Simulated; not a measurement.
Start of a relaxation of (HgS)7/(CuI)7 zinc blende (110) superlattice on CuI (HgS held in this type, which need not be the stable form):

```
CELL_PARAMETERS angstrom
      4.29921     0.00000     0.00000
      0.00000     6.08000     0.00000
      0.00000     0.00000    29.79995
ATOMIC_POSITIONS crystal
  Hg 0.00000 0.00000 0.00000
  S  0.50000 0.25000 0.00000
  Hg 0.50000 0.50000 0.07072
  S  0.00000 0.75000 0.07072
  Hg 0.00000 0.00000 0.14145
  S  0.50000 0.25000 0.14145
  Hg 0.50000 0.50000 0.21217
  S  0.00000 0.75000 0.21217
  Hg 0.00000 0.00000 0.28289
  S  0.50000 0.25000 0.28289
  Hg 0.50000 0.50000 0.35361
  S  0.00000 0.75000 0.35361
  Hg 0.00000 0.00000 0.42434
  S  0.50000 0.25000 0.42434
  Cu 0.50000 0.50000 0.49576
  I  0.00000 0.75000 0.49576
  Cu 0.00000 0.00000 0.56790
  I  0.50000 0.25000 0.56790
  Cu 0.50000 0.50000 0.64003
  I  0.00000 0.75000 0.64003
  Cu 0.00000 0.00000 0.71217
  I  0.50000 0.25000 0.71217
  Cu 0.50000 0.50000 0.78430
  I  0.00000 0.75000 0.78430
  Cu 0.00000 0.00000 0.85644
  I  0.50000 0.25000 0.85644
  Cu 0.50000 0.50000 0.92857
  I  0.00000 0.75000 0.92857
```

The numbers are results of PBE (plane waves to 420 eV, PAW), not measurements. No spin–orbit coupling. Its k-point mesh 7×5×1, Fermi–Dirac width 0.01 eV.

Held fixed: cell quantities a, b, angles; free forces relaxed under 0.02 eV/Å.

What does it relax into, and how much energy is released?

The energy falls by 1.261 eV, and the end has space group Pmm2, which the start had and the run cannot lower.

```
CELL_PARAMETERS angstrom
      4.29921     0.00000     0.00000
      0.00000     6.08000     0.00000
      0.00000     0.00000    29.73978
ATOMIC_POSITIONS crystal
  Hg 0.00000 0.05132 0.01025
  S  0.50000 0.27296 0.99715
  Hg 0.50000 0.52206 0.06878
  S  0.00000 0.76420 0.07278
  Hg 0.00000 0.02608 0.14371
  S  0.50000 0.26798 0.14091
  Hg 0.50000 0.51834 0.21217
  S  0.00000 0.76319 0.21217
  Hg 0.00000 0.02608 0.28063
  S  0.50000 0.26798 0.28342
  Hg 0.50000 0.52206 0.35556
  S  0.00000 0.76420 0.35155
  Hg 0.00000 0.05132 0.41409
  S  0.50000 0.27296 0.42719
  Cu 0.50000 0.46764 0.49077
  I  0.00000 0.72427 0.49693
  Cu 0.00000 0.97758 0.56809
  I  0.50000 0.22879 0.56694
  Cu 0.50000 0.47659 0.63938
  I  0.00000 0.72697 0.64019
  Cu 0.00000 0.97775 0.71217
  I  0.50000 0.22782 0.71217
  Cu 0.50000 0.47659 0.78495
  I  0.00000 0.72697 0.78415
  Cu 0.00000 0.97758 0.85625
  I  0.50000 0.22879 0.85739
  Cu 0.50000 0.46764 0.93357
  I  0.00000 0.72427 0.92740
```
